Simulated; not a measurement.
A short convergence ladder for SiRh (P2_13, 8 atoms in the cell)

```
CELL_PARAMETERS angstrom
      4.67202     0.00000     0.00000
      0.00000     4.67202     0.00000
      0.00000     0.00000     4.67202
ATOMIC_POSITIONS crystal
  Si 0.15810 0.34190 0.65810
  Si 0.34190 0.65810 0.15810
  Si 0.65810 0.15810 0.34190
  Si 0.84190 0.84190 0.84190
  Rh 0.84671 0.65329 0.34671
  Rh 0.65329 0.34671 0.84671
  Rh 0.34671 0.84671 0.65329
  Rh 0.15329 0.15329 0.15329
```

Base method: LDA (PW92), default PAW files made with PBE (plane waves).

Base settings: basis.ecutwfc = 420 eV; kpoints.mp_grid.grid = 7 7 7; hamiltonian.xc = lda; hamiltonian.pseudopotentials = {kind: paw} (the program's default PAW files); scf.occupations.method = fermi_dirac; scf.occupations.width = 0.1 eV.

Core times come from one kind of shared machine, to one figure; runs under 30 s give none.

**Zone-centre phonons against the cutoff**

In this ladder: phonons.method = dfpt.

The mesh stays at the base's, so the ladder's end is converged at best in this setting alone.

Frequencies are those of the unrelaxed cell, without the LO-TO term of polar crystals.

Only quantities that move along the ladder and can be compared are tabulated.

| basis.ecutwfc | highest zone-centre frequency (cm⁻¹) | lowest optical frequency (cm⁻¹) | core time / last (rough) |
|---|---|---|---|
| 210 eV | 328.7 | 56.0 | 0.2 |
| 295 eV | 351.4 | 107.5 | 0.4 |
| 355 eV | 351.8 | 109.6 | 0.5 |
| 420 eV | 351.5 | 108.7 | 1 |

Coarsest basis.ecutwfc that holds the highest zone-centre frequency within 10 cm⁻¹ of the last step, with all finer ones: 295 eV, at about 0.4 of the last step's time; the step before is off by 23 cm⁻¹.

Coarsest basis.ecutwfc that holds the lowest optical frequency within 2 cm⁻¹ of the last step, with all finer ones: 295 eV, at about 0.4 of the last step's time; the step before is off by 53 cm⁻¹.

On the base run: the starting cell comes from a database of computed structures (which also holds hypothetical and non-ambient phases and stackings), without a prior relaxation at this level. Its lattice was rescaled by up to half a per cent. Spin polarisation is off. In the base run, with a pressure of about -4 GPa the cell is away from its equilibrium volume at this level.

Keys are those of the program.
